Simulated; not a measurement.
This input is the reference run, KI in the rock salt structure (space group Fm-3m, No. 225), computed with plane-wave PAW DFT at the PBE level (420 eV), no SOC:

Input:
```yaml
crystal:
  lattice:
    - [0, 3.5912140104, 3.5912140104]
    - [3.5912140104, 0, 3.5912140104]
    - [3.5912140104, 3.5912140104, 0]
  atoms:
    - { symbol: K, position: [0, 0, 0] }
    - { symbol: I, position: [0.5, 0.5, 0.5] }
basis: { ecutwfc: 420, ecutrho_ratio: 4, xc_grid: 2, fft_grid_basis: typed }
kpoints: { mp_grid: { grid: [8, 8, 8] } }
hamiltonian:
  xc: pbe
  dispersion: none
  pseudopotentials: { kind: paw }
scf: { occupations: { method: fermi_dirac, width: 0.05 }, convergence: { dr2_threshold: 0.0000000002 } }
output: { forces: true, stress: true }
checkpoint: { write: state.ck, write_every: 1000 }
```

Problem. Write the input for this change: biaxial strain −2.00 %, plane normal [001], relaxed out of plane (Cartesian); in-plane vectors clamped, the third vector and the atoms free.

Solution. 
Input:
```yaml
crystal:
  lattice:
    - [4.9771686877, 0, 0]
    - [0, 4.9771686877, 0]
    - [2.4885843439, -2.4885843439, 3.6271261505]
  atoms:
    - { symbol: K, position: [0, 0, 0] }
    - { symbol: I, position: [0.5, 0.5, 0] }
basis: { ecutwfc: 420, ecutrho_ratio: 4, xc_grid: 2, fft_grid_basis: typed }
kpoints: { mp_grid: { grid: [8, 8, 8] } }
hamiltonian:
  xc: pbe
  dispersion: none
  pseudopotentials: { kind: paw }
scf: { occupations: { method: fermi_dirac, width: 0.05 } }
relax: { f_tol: 0.005, max_steps: 50, cell: { stress_tol: 0.01, fix: [a, b, gamma] } }
output: { forces: true, stress: true }
checkpoint: { write: state.ck, write_every: 1000 }
```
This is the input that was run; other choices of cell and start would serve too.

No phonon test of stability was made.
